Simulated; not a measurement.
# cubic SrHfO3 (0 0 1) on germanium (0 0 1) (film strained to the substrate, started from cuts of the bulks and a machine-learned relaxation; metallic at this level, with no gap by band count; slabs Ge12 and Sr3Hf2O7, which can lie off the formulas)

A periodic stack without vacuum, cubic SrHfO3 (0 0 1) on germanium (0 0 1) (film strained to the substrate, started from cuts of the bulks and a machine-learned relaxation; metallic at this level, with no gap by band count; slabs Ge12 and Sr3Hf2O7, which can lie off the formulas): substrate slab Ge12, film Sr3Hf2O7, surface cells [[1, 0], [1, 1]] and [[0, 1], [-1, 0]], film strained by -1.9 and -1.9 %, outermost planes Ge/Ge and OSr/OSr as cut, which need not be the usual terminations and can put a slab off its formula.

The start was prepared with a machine-learned potential, and the result is one local minimum, with the in-plane cell held and forces under 0.04 eV/Å; the film can end far from its bulk form.

All values below come from PBE (plane waves to 420 eV, PAW). Scalar-relativistic, without spin–orbit coupling; PBE gaps are too small against experiment. Its k-point mesh 6×6×1, Fermi–Dirac width 0.05 eV.

* **interface area**: 16.6 Å²
* **period**: 29.28 Å
* **heights between the nearest atoms of the two slabs at the two interfaces**: 1.81 and 2.68 Å
* **Ge–Sr contacts across the interfaces within 1.22 times the sum of covalent radii**: 7, mean 3.57 Å
* **Ge–O contacts across the interfaces within 1.22 times the sum of covalent radii**: 1, mean 1.86 Å
* **spin-polarised check at this geometry**: falls back to no moment
* **slope of the mean potential energy in the substrate**: -3.3 MV/cm × e

```yaml
crystal:
  lattice:
    - [4.07278, 0.00001, 0.05658]
    - [0.00033, 4.07291, -0.01782]
    - [1.76041, 1.56983, 29.30074]
  atoms:
    - { symbol: Ge, position: [0.98341, 0.96805, 0.10348] }
    - { symbol: Ge, position: [0.51143, 0.98624, 0.05376] }
    - { symbol: Ge, position: [0.42427, 0.43260, 0.20266] }
    - { symbol: Ge, position: [0.95094, 0.45043, 0.15286] }
    - { symbol: Ge, position: [0.87195, 0.89858, 0.30124] }
    - { symbol: Ge, position: [0.39860, 0.91527, 0.25149] }
    - { symbol: Ge, position: [0.31943, 0.36085, 0.39956] }
    - { symbol: Ge, position: [0.84579, 0.38108, 0.35009] }
    - { symbol: Ge, position: [0.76688, 0.84444, 0.49805] }
    - { symbol: Ge, position: [0.29308, 0.84257, 0.44861] }
    - { symbol: Ge, position: [0.21833, 0.07999, 0.59056] }
    - { symbol: Ge, position: [0.74018, 0.32531, 0.54927] }
    - { symbol: Sr, position: [0.67855, 0.59449, 0.66577] }
    - { symbol: Hf, position: [0.14299, 0.09359, 0.73233] }
    - { symbol: O, position: [0.64866, 0.09235, 0.72210] }
    - { symbol: O, position: [0.14896, 0.59893, 0.72276] }
    - { symbol: O, position: [0.18569, 0.16618, 0.65239] }
    - { symbol: Sr, position: [0.59645, 0.56960, 0.81303] }
    - { symbol: Hf, position: [0.05817, 0.04622, 0.87920] }
    - { symbol: O, position: [0.57032, 0.05029, 0.86800] }
    - { symbol: O, position: [0.08037, 0.54929, 0.87064] }
    - { symbol: O, position: [0.10796, 0.07420, 0.79985] }
    - { symbol: Sr, position: [0.38667, 0.51635, 0.96240] }
    - { symbol: O, position: [0.05854, 0.02263, 0.94700] }
```
